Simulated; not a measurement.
Base system: KF in the rock salt structure (space group Fm-3m, No. 225; a = 5.421 Å). Axes: x, y, z lie along the cube axes.

Calculations: PBE, no spin-orbit coupling.

Strains are applied to the cell and any free atomic positions relax.

One change was made to it. Results:

The shortest interatomic distance stays 5.122 bohr; the band gap shrinks by 0.08 eV, from 5.96 eV to 5.88 eV; the energy goes up by 0.8 meV/atom; the valence-band top at Γ (three highest levels, from the VBM) becomes 0.00, 0.00, -0.02 eV (base: 0.00, 0.00, 0.00 eV).

Problem. Name the change that was made.
(A) uniaxial strain ε_zz = −2.50 %
(B) uniaxial strain ε_zz = +1.50 %
(C) uniaxial strain ε_zz = +0.50 %
(D) uniaxial strain ε_zz = −2.00 %

Solution. B, uniaxial strain ε_zz = +1.50 %. For comparison, the band gap in the other runs: uniaxial strain ε_zz = +0.50 % gives 5.93 eV; uniaxial strain ε_zz = −2.50 % gives 6.06 eV; uniaxial strain ε_zz = −2.00 % gives 6.04 eV.

No phonon test of stability was made.
